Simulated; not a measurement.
# RuO2: point defects

Consider a 12-atom supercell of RuO$_{2}$ in the rutile structure (space group P4_2/mnm, No. 136) at its relaxed geometry.

```xyz
12
Lattice="4.5234 0.0000 -3.1190 0.0000 4.5234 -3.1190 0.0000 4.5234 3.1190" Properties=species:S:1:pos:R:3 pbc="T T T"
Ru     2.2617     6.7851    -1.5595
Ru     2.2617     2.2617    -1.5595
Ru     0.0000     0.0000     0.0000
Ru     0.0000     4.5234     0.0000
O      3.6444     3.6444    -4.6785
O      3.6444     3.6444    -1.5595
O      1.3827     3.1407     0.0000
O      1.3827     3.1407    -3.1190
O      3.1407     5.9061    -3.1190
O      3.1407     1.3827    -3.1190
O      0.8790     5.4024    -1.5595
O      0.8790     5.4024     1.5595
```

One neutral defect a cell, atoms relaxed at fixed cell.

All numbers come from PBE (PAW, without spin-orbit coupling).

| change | pressure | largest displacement of a host atom from its site in the perfect cell |
|---|---|---|
| perfect supercell | 0.0 GPa | – |
| Li interstitial (started 1.72 Å from the nearest host atom) | 10.3 GPa | 0.08 Å |
| Ru on a O site (antisite) | 21.0 GPa | 0.39 Å |
| Bi on a Ru site, symmetric start | 25.4 GPa | 0.14 Å |
| Ga on a Ru site | ? | ? |
| Fe on a Ru site, symmetric start | -5.0 GPa | 0.02 Å |

What belongs in the blanks?


- Ga on a Ru site, pressure: -0.9 GPa
- Ga on a Ru site, largest displacement of a host atom from its site in the perfect cell: 0.04 Å

The cell is small, so the values are those of an ordered compound at a high defect concentration; dilute-limit values will differ. Defects with a symmetric start kept the site's symmetry and may sit on a saddle; the others started slightly shaken. No Hubbard U is applied and the magnetic state is the run's own (FeRu3O8 magnetic); other magnetic orders, which need larger cells, were not tried and can change the gap. Spin-polarised in the final run: Fe on a Ru site; the other runs are not.
